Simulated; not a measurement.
N interstitial started as a split pair with Si in silicon: one set of geometries, relaxed with PBE, evaluated (PAW, plane waves to 420 eV, 500 eV under r2SCAN) with PBE, r2SCAN.

Details: 64-site cell; 2×2×2 shifted k-points; start: split with Si along <100>; charged states image-corrected; not converged in cell size; relaxed from one start, so a lower configuration may exist; flagged in the runs: a strain field that reaches the edge of the cell.

| quantity | PBE | r2SCAN |
|---|---|---|
| host gap (eV) | 0.61 | 0.79 |
| ε(+1/0) above the VBM (eV) | 0.19 | 0.24 |
| neutral formation energy against N2 molecule in a box (eV) | 1.39 | 1.29 |
| largest moment on one atom at charge 0 (μB) | 0.06 | 0.07 |

PBE gives a gap about 0.2 eV narrower than r2SCAN does, and puts the (+1/0) level about 0.05 eV closer to the valence-band maximum.

The program is a quantum-chemistry and plane-wave code.
